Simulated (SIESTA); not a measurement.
Troubleshooting SIESTA: a failed run on Te2Mo (P6_3/mmc, 6 atoms in the cell). The aim is a self-consistent single point with DFT, GGA PBEsol, numerical atomic orbitals TZP, PseudoDojo PBEsol standard norm-conserving potentials (rewritten from UPF to PSML).

Cell that was meant: a = 3.5200 Å, b = 3.5200 Å, c = 14.4603 Å, α = 90.00°, β = 90.00°, γ = 120.00°.

Part of the input:

```
  1 52 Te
  2 42 Mo
%endblock ChemicalSpeciesLabel
LatticeConstant              1.0 Ang
%block LatticeVectors
     6.651854856    0.000000000    0.000000000
    -3.325927428    5.760673244    0.000000000
```

The program printed (abridged):

```
        iscf     Eharris(eV)        E_KS(eV)     FreeEng(eV)     dDmax    Ef(eV) dHmax(eV)
   scf:    1   -14971.941621   -15114.413914   -15114.413914  1.382210 -1.516089 35.567576
   scf:    2   -14577.624176   -15042.266687   -15042.266742  1.694547 -4.587431 44.939748
   scf:    3   -15086.700073   -15175.670928   -15175.670928  1.028161 -3.163348 14.135940
   scf:    4   -15188.491972   -15182.916687   -15182.916687  0.121184 -3.526156  8.658830
   scf:    5   -15148.267828   -15177.771722   -15177.771825  0.448298 -4.182271 11.704220
   [... 141 lines left out ...]
   scf:  147   -15187.238227   -15187.238232   -15187.238335  0.000349 -3.987266  0.006504
   scf:  148   -15187.238230   -15187.238231   -15187.238335  0.000141 -3.987199  0.005857
   scf:  149   -15187.238225   -15187.238231   -15187.238335  0.000238 -3.987231  0.005814
   scf:  150   -15187.238232   -15187.238232   -15187.238336  0.000062 -3.987225  0.003737
SCF_NOT_CONV: SCF did not converge in maximum number of steps (required).
SCF_NOT_CONV: SCF did not converge in maximum number of steps (required).
Geom step, scf iteration, dDmax, dHmax:    0   150      0.000062     0.000275
Geom step, scf iteration, dDmax, dHmax:    0   150      0.000062     0.000275

ABNORMAL_TERMINATION
ABNORMAL_TERMINATION
Stopping Program from Node:    0
Stopping Program from Node:    0
```

Find the mistake and give the fix.

The fault is cell lengths in the wrong unit (bohr against Å). Bohr and ångström differ by a factor of 1.89; the cell that the program reads is then far too large or far too small. To fix it, give the lengths in the unit that the key or card expects. The run ended unconverged after 150 iterations.

An input that runs soundly differs in these lines (not the only fix; some lines may just follow from the change or write a value another way):
```diff
-LatticeConstant              1.0 Ang
+LatticeConstant              1.0 Bohr
```

With that input, the run converged in 19 iterations: free energy E − TS -15206.3057 eV; top of the valence band (on the code's own zero) -3.87 eV; gap on the k-point mesh 0.94 eV; pressure 1.37 GPa; largest force (vector length) 0.811 eV/Å (DFT, GGA PBEsol, numerical atomic orbitals TZP, PseudoDojo PBEsol standard norm-conserving potentials (rewritten from UPF to PSML)).

On the sound input: the starting cell comes from a database of computed structures (which also holds hypothetical and non-ambient phases and stackings), without a prior relaxation at this level. Its lattice was rescaled by a random factor within 2.5 % of one. Spin-orbit coupling is off. Values carry the incompleteness of an atom-centred basis.
